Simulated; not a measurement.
In an H-capped Si nanowire along [110], 6 atoms a period besides the caps, the lowest empty band has its minimum at Γ and lies 0.069 eV higher 0.0482 Å⁻¹ away along the axis.

Level of theory: PBE (plane waves to 420 eV, PAW). Mesh 1×1×8. No spin polarisation. One-dimensional cell, images about 11 Å apart. An idealised model, cut from the bulk lattice. Symmetry and one short period hold its shape; lower forms weren't sought.

Question: Estimate the electron mass along the axis.

Answer: For a parabola ΔE = ħ²Δk²/2m, and ħ²/2mₑ = 3.810 eV Å². So m/mₑ = 3.810 × 0.0482²/0.069 = 0.13. The curvature over a step a third as long gives 0.13; the band is close to a parabola here.
